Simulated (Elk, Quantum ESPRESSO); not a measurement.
Equation of state of diamond-structure Si (space group 227): energy against volume (Elk, LDA)

```
Si
1.0
    0.00000     2.60989     2.60989
    2.60989     0.00000     2.60989
    2.60989     2.60989     0.00000
Si
2
Cartesian
  2.60989   2.60989   2.60989
  3.91483   3.91483   3.91483
```

Computed with LDA (PW92), all-electron FP-LAPW, Elk's shipped species files, APW+lo basis with extra local orbitals (Elk 10.2.4). Settings: rgkmax = 9.12; swidth = 0.000367493 Ha; ngridk = 11 11 11; gmaxvr = 16 1/bohr; nxlo = 2; lorbcnd = true; rmtscf = 0.91; lmaxi = 3; maxscl = 100; sphere radii = {Si: 2.002} bohr. The cell above is the first row's. The rows scale it uniformly. In all rows fractional positions and the k mesh are held. E is the free energy at the stated smearing, counted from the lowest row.

```
V (Å^3/atom)  E (meV/atom)
------------  ------------
17.777               68.24
18.164               42.12
18.550               22.87
18.937                9.83
19.323                2.38
19.710                0.00
20.096                2.18
20.482                8.47
20.869                   ?
```

### Question
Fit E against V with the third-order Birch-Murnaghan form, a cubic in V^(-2/3), and predict the withheld value at V = 20.869.

### Answer
With u = V^(-2/3) - 0.140, the rows have u = 0.006812, 0.004719, 0.002704, 0.000754, -0.001127, -0.002951, -0.004712, -0.006417. Least squares gives E = 6.239 + 4221.18·u + 714288·u² + 340002·u³. Residuals (row less fit): -0.007, 0.019, -0.012, 0.002, -0.008, 0.006, 0.007, -0.005; standard error 0.014 (degrees of freedom: 4). Its minimum lies at u = -0.002961, so V0 = (0.137039)^(-3/2) = 19.71. There d²E/du² = 1423000 and d³E/du³ = 2040000, so B0 = (4/9) × 19.71^(-7/3) × 1423000 × 0.160218 = 96.5 GPa (the last factor turns the table's units into GPa), and B0' = 4 + (2/3) × 0.137039 × (2040000)/1423000 = 4.1. At the withheld row, u = -0.008073, so E = 6.239 + 4221.18 × (-0.008073) + 714288 × (-0.008073)² + 340002 × (-0.008073)³ = 18.535 meV/atom. The calculation gives 18.47 meV/atom, 0.065 meV/atom below the prediction (0.1 % of the range of E in the table). The row lies outside the fitted rows, so this is an extrapolation. From the scatter of the fitted rows alone, a prediction at this place has a standard error of 0.033 meV/atom, so the miss is 2.0 times that.

Carrying the step between the two nearest rows on in a straight line would have given 14.78, off by 3.69; series whose last step already gives the withheld value aren't shown. The scan was laid around a cell of about the measured size, scaled by a guess for this functional. The runs keep the symmetry of the cell, so they don't test it for distortions. A plane-wave scan with LDA in another parametrization (PZ; Quantum ESPRESSO, GBRV pseudopotentials) gives V0 = 19.69 Å^3/atom and B0 = 96.6 GPa; a Birch-Murnaghan fit to all rows here lies 0.1 % from it in V0 and 0 % in B0; the two differ in basis, LDA parametrization and treatment of the core, and may differ in mesh. Values depend on the basis (sphere radii, cutoffs, local orbitals), which need not be converged. Sphere radii are the same in all rows. Cutoffs and mesh are single choices, not tested for convergence of this quantity. Series with a scatter that would blur these digits, or in which a gap closes, are not shown. Nor are scans whose minimum lies at an end fitted in this form.
